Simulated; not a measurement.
Consider MgF2 in the rutile structure (space group P4_2/mnm, No. 136).

```cif
data_F4Mg2
_chemical_formula_sum 'Mg2 F4'
_space_group_name_H-M_alt 'P 1'
_space_group_IT_number 1
_cell_length_a 4.63887
_cell_length_b 4.63887
_cell_length_c 3.06237
_cell_angle_alpha 90.000
_cell_angle_beta 90.000
_cell_angle_gamma 90.000
loop_
_space_group_symop_operation_xyz
  'x, y, z'
loop_
_atom_site_label
_atom_site_type_symbol
_atom_site_fract_x
_atom_site_fract_y
_atom_site_fract_z
_atom_site_occupancy
Mg1 Mg 0.00000 0.00000 0.00000 1
Mg2 Mg 0.50000 0.50000 0.50000 1
F1 F 0.30340 0.30340 0.00000 1
F2 F 0.80340 0.19660 0.50000 1
F3 F 0.19660 0.80340 0.50000 1
F4 F 0.69660 0.69660 0.00000 1
```

The values are results of PBEsol (plane waves to 420 eV, PAW, no spin-orbit coupling), not measurements.

Base values:

* **Valence-band top at Γ**: 0.00, -0.32, -0.32 eV
* **Width of the top valence band**: 0.85 eV
* **Volume per atom**: 10.98 Å³
* **c/a ratio**: 0.660

Modification: a hydrostatic pressure of 15 GPa.

Problem. What happens to the valence-band top at Γ?

Solution. The valence-band top at Γ (three highest levels, from the VBM) becomes 0.00, -0.33, -0.33 eV (base: 0.00, -0.32, -0.32 eV).

Problem. Estimate the effect on the width of the top valence band.

Solution. The width of the top valence band goes up by 0.142 eV to 1.00 eV.

Problem. How does this affect the volume per atom?

Solution. The volume per atom falls by 1.22 Å³ (10.98 Å³ → 9.76 Å³).

Problem. What happens to the c/a ratio?

Solution. The c/a ratio grows by 0.006 (0.660 → 0.666).

The levels and masses belong to the bands next to the band gap. Load acts through the strain it causes; cell and atoms are relaxed under it. Whether these cells are dynamically stable was not tested. The rutile symmetry was kept and no other phases were tried under pressure: real MgF2 leaves the rutile structure below 15 GPa, first for the orthorhombic CaCl2 type, so the values under pressure are those of a hypothetical compressed rutile cell.

The program is a code for electronic structure.
